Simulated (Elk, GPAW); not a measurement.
A GPAW input for a self-consistent single point of CsI (P1, 2 atoms in the cell) (DFT LDA (Perdew-Wang 92), plane waves, GPAW PAW datasets LDA (gpaw-data 1.0.1)):

```python
from ase import Atoms
from ase.units import GPa
from gpaw import GPAW, PW, FermiDirac

atoms = Atoms(['Cs', 'I'],
              cell=[[4.665210, 0.000000, 0.000000],
                    [0.000000, 4.665210, 0.000000],
                    [0.000000, 0.000000, 4.665210]],
              scaled_positions=[[-0.002168, -0.003673, -0.000298],
                                [0.502168, 0.503673, 0.500298]],
              pbc=True)

calc = GPAW(mode=PW(600),
            xc='LDA',
            kpts=(5, 5, 5),
            occupations=FermiDirac(0.05),
            nbands=-6,
            convergence={'density': 1e-05, 'bands': -4},
            symmetry={'symmorphic': False, 'tolerance': 0.0005},
            maxiter=150,
            txt='-')

atoms.calc = calc

energy = atoms.get_potential_energy()
print('Energy (eV):', round(energy, 6))
forces = atoms.get_forces()
print('Forces (eV/Ang):')
print(forces.round(5))
stress = atoms.get_stress()
print('Stress (GPa, Voigt):', (stress / GPa).round(4))
```

**Question.** Translate this input to Elk.

**Answer.** This is the input that was run; spellings and numerical settings could be chosen otherwise.

```
tasks
  0

rgkmax
  7.5

gmaxvr
  16.0

nxlo
  2

lorbcnd
  .true.

lmaxi
  3

swidth
  0.00183747

maxscl
  100

scale
  1.889726125

avec
    4.6652100000    0.0000000000    0.0000000000
    0.0000000000    4.6652100000    0.0000000000
    0.0000000000    0.0000000000    4.6652100000

sppath
  'species/'

atoms
  2
  'Cs.in'
  1
  -0.0021680000  -0.0036730000  -0.0002980000    0.0 0.0 0.0
  'I.in'
  1
  0.5021680000  0.5036730000  0.5002980000    0.0 0.0 0.0

ngridk
  5 5 5
```

Basis, cutoffs, solver keys and any potentials are the target program's own. This input uses DFT, LDA (PW92), all-electron FP-LAPW, Elk's shipped species files, APW+lo basis with extra local orbitals. LDA parametrisations can differ slightly between programs. Both were run: gap on the mesh 3.377 eV in GPAW and 3.376 in Elk.

On Elk: the starting cell comes from a database of computed structures (which also holds hypothetical and non-ambient phases and stackings), without a prior relaxation at this level. Its atoms were displaced at random from the sites of space group no. 221. Spin-orbit coupling is off. Values depend on the basis (sphere radii, cutoffs, local orbitals), which need not be converged.

On GPAW: the starting cell comes from a database of computed structures (which also holds hypothetical and non-ambient phases and stackings), without a prior relaxation at this level. Its atoms were displaced at random from the sites of space group no. 221. Spin-orbit coupling is off.
